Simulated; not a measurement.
A bare, hypothetical Na wire (not bcc Na along [110], whose repeat is far longer), 31 atoms a period, stretched and compressed along its axis from its relaxed period of 3.822 Å, atoms relaxed at -3, 0, +3 and +6 %. At ±1.5 % the atoms kept their unstrained positions across the wire, as the forces on them were small (about 0.01 eV/Å). The axial forces there are thus those of a wire that can't thin or thicken, and are larger than relaxed ones would be.

Method: PBE (plane waves to 420 eV, PAW). Mesh 1×1×12. No spin polarisation. Periodic along z alone, with about 11 Å of vacuum beside it. An idealised model. Symmetry and one short period hold its shape; lower forms weren't sought. Buckling under compression is shut out by symmetry and the short period. Energies are free energies at a Fermi–Dirac width of 0.05 eV, from the unstrained cell.

| strain (%) | energy (meV a period) | axial force (nN) |
|---|---|---|
| -3.0 | +35 | -1.01 |
| -1.5 | +11 | -0.63 |
| 0.0 | 0 | +0.01 |
| +1.5 | +11 | +0.60 |
| +3.0 | [?] | [?] |
| +6.0 | [?] | [?] |

### Question
Some entries are withheld; supply them.

### Answer

- +6.0, energy (meV a period): +124
- +6.0, axial force (nN): +1.58
- +3.0, energy (meV a period): +33
- +3.0, axial force (nN): +0.89
